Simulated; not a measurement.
**SnS in the GeS type structure (space group Pnma, No. 62; layered, stacked along the Cartesian x axis)**

Space group Pnma (No. 62); a = 11.1836 Å, b = 3.9570 Å, c = 4.4415 Å, α = β = γ = 90.00°

```
atom  site  symmetry       x       y       z
----  ----  --------  ------  ------  ------
Sn      4c       .m.  0.1187  0.2500  0.1283
S       4c       .m.  0.3500  0.2500  0.0150
```

Level of theory: r2SCAN+rVV10/PAW, without spin-orbit coupling. k-mesh 3×8×8 (Γ-centred); smearing 0.05 eV (Fermi–Dirac).

```json
{
  "volume_per_atom": "24.57 Å³",
  "density": "5.10 g/cm³",
  "band_gap": "1.02 eV, indirect, Γ–Z (83 % along) → Y–Γ (33 % along)",
  "electron_mass": "0.81 mₑ along a, 0.19 mₑ along b, 0.24 mₑ along c",
  "total_energy": "-3471.482 eV/atom (σ→0; compares only within this code and set-up)"
}
```

Masses are band curvatures over ±0.01 Å⁻¹ around the edge. Semilocal Kohn–Sham gaps tend to fall short of experiment. Whether these cells are dynamically stable was not tested.
